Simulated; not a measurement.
A computed series for Al: response to strain

Consider Al in the fcc (Cu type) structure (space group Fm-3m, No. 225; a = 4.041 Å; relaxed with 0.1 eV smearing). Axes: x, y, z lie along the cube axes.

Strains are applied to the cell and any free atomic positions relax.

Calculations: PBE (plane waves to 420 eV, PAW, scalar-relativistic without spin-orbit coupling).

Notes on the quantities. pressure: mean of the normal stresses, compression positive; energy relative to the base: free energy F.

| variant | pressure | energy relative to the base | volume per atom |
|---|---|---|---|
| base | 0.0 GPa | 0 meV/atom | 16.50 Å³ |
| tensor shear ε_xy = +0.57 % | 0.0 GPa | +0.2 meV/atom | 16.50 Å³ |
| tensor shear ε_xy = +1.43 % | 0.1 GPa | +1.2 meV/atom | 16.50 Å³ |
| tensor shear ε_xy = +1.71 % | 0.1 GPa | +1.8 meV/atom | 16.50 Å³ |
| tensor shear ε_xy = +2.00 % | 0.1 GPa | ? | 16.49 Å³ |
| tensor shear ε_xy = +1.14 % | 0.0 GPa | +0.8 meV/atom | 16.50 Å³ |
| tensor shear ε_xy = +0.29 % | 0.0 GPa | 0.0 meV/atom | 16.50 Å³ |
| tensor shear ε_xy = +0.86 % | 0.0 GPa | +0.4 meV/atom | 16.50 Å³ |

### Question
Some entries are withheld; estimate them.

### Answer

- tensor shear ε_xy = +2.00 %, energy relative to the base: +2.5 meV/atom

Stability against distortions was not tested.

The program is a code for electronic structure.
